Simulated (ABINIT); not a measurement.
## Predicting one run from its neighbours: the pressure against the volume, Os (P6_3/mmc, 2 atoms in the cell)

```
Os
1.0
    2.76947     0.00000     0.00000
   -1.38474     2.39843     0.00000
    0.00000     0.00000     4.36308
Os
2
Cartesian
  0.00000   1.59896   1.09077
  1.38474   0.79948   3.27231
```

Method: PBE, PAW (JTH v2.0 PBE PAW) (plane waves; ABINIT).

Base settings: pseudos = [Os.GGA_PBE-JTH.xml]; ecut = 20 Ha; pawecutdg = 40 Ha; pawxcdev = 0; ixc = 11; occopt = 3; tsmear = 0.1 eV; ngkpt = 12 12 7; nshiftk = 1; shiftk = 0.5 0.5 0.5.

The starting cell comes from a database of computed structures (which also holds hypothetical and non-ambient phases and stackings), without a prior relaxation at this level. Its lattice was rescaled by a random factor within 2.5 % of one. Spin polarisation is off. In the cell shown, with a pressure of about -6 GPa the cell is away from its equilibrium volume at this level.

Murnaghan's equation with B′ set to 4 (a common value, assumed and not fitted) makes the pressure a straight line in x = (V₁/V)⁴, here with V₁ = 14.491 Å³/atom: P = a + b·x. The rows are the cell shown with its lattice scaled (for instance lattice scaled by 0.97, lattice scaled by 0.985, lattice scaled by 1.015, lattice scaled by 1.03); fractional positions and shape were held. Pulay stress at this cutoff, if any, shifts all pressures roughly alike and V₀ with them.

| volume (Å³/atom) | (V₁/V)⁴ | pressure (GPa) |
|---|---|---|
| 15.834 | 0.7015 | -32.10 |
| 15.153 | 0.8364 | ? |
| 14.491 | 1.0000 | -5.58 |
| 13.848 | 1.1991 | 13.43 |
| 13.225 | 1.4415 | 37.28 |

Fit the line to the 4 rows given and predict the withheld one.

Means: x̄ = 1.0855, ȳ = 3.2575. Σ(x − x̄)(y − ȳ) = 27.60 and Σ(x − x̄)² = 0.2944, so b = 93.75 and a = ȳ − b·x̄ = -98.508; P = 0 at x₀ = −a/b = 1.0508, so V₀ = V₁·x₀^(−1/4) = 14.31 Å³/atom and B₀ = 4·b·x₀ = 394 GPa (for B′ = 4 and held positions). The largest residual of the fitted rows is 0.82. At x = 0.8364 the line gives -20.10 GPa. The run gave -20.52 GPa, a miss of 0.42 GPa. The rows were chosen because the form fits them, the withheld one included, so this shows the method and is no test of the form.

Left out of this page: 5 runs of the series outside the window shown, repeating another row's setting, or not comparable.
